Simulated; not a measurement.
B, pressure series

Base system: B in a hypothetical metallic structure, not boron's stable form built of B₁₂ icosahedra (space group Cmce, No. 64; a = 2.938 Å, b = 5.324 Å, c = 3.264 Å).

Cell and atoms are relaxed at each pressure.

Level of theory: PBE, PAW, 420 eV (scalar-relativistic without spin-orbit coupling).

```tsv
P (GPa)	V (Å³/atom)
-2.00	6.431
-0.99	6.406
0.30	6.375
0.70	6.365
1.49	6.346
3.00	6.311
5.00	6.265
7.50	6.210
10.00	6.158
```

**Question.** Fit a third-order Birch–Murnaghan equation of state.

**Answer.** Least squares on P(V) = (3B₀/2)[(V₀/V)^(7/3) − (V₀/V)^(5/3)]·[1 + (3/4)(B₀′ − 4)((V₀/V)^(2/3) − 1)] gives V₀ = 6.38 Å³/atom, B₀ = 262 GPa and B₀′ = 3.5.

Relaxations keep the symmetry of their start, so a distortion to a lower symmetry or another phase is not found.
